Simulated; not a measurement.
Take VO₂ in the rutile structure (space group P4_2/mnm, No. 136; a = 4.540 Å, c = 2.830 Å; ferromagnetic) as the base.

All numbers come from r2SCAN/PAW, no spin-orbit coupling.

Before the change:

| Quantity | Result |
|---|---|
| Largest site moment | 0.89 μB |
| Magnetic state | ferromagnetic |
| Lattice parameter a | 4.540 Å |

One thing is altered: a hydrostatic pressure of 3 GPa.

Task: How does this affect the largest site moment?

Result: The largest site moment stays essentially unchanged (0.89 μB against 0.88 μB).

Task: Estimate the effect on the magnetic state.

Result: The magnetic state stays ferromagnetic.

Task: Predict the new lattice parameter a.

Result: The lattice parameter a falls by 0.0195 Å to 4.521 Å.

Other magnetic orders, which the real material may have, were not ruled out. Load acts through the strain it causes; cell and atoms are relaxed under it. Whether these cells are dynamically stable was not tested. No Hubbard U is applied, and correlation can decide whether such a compound is a metal.
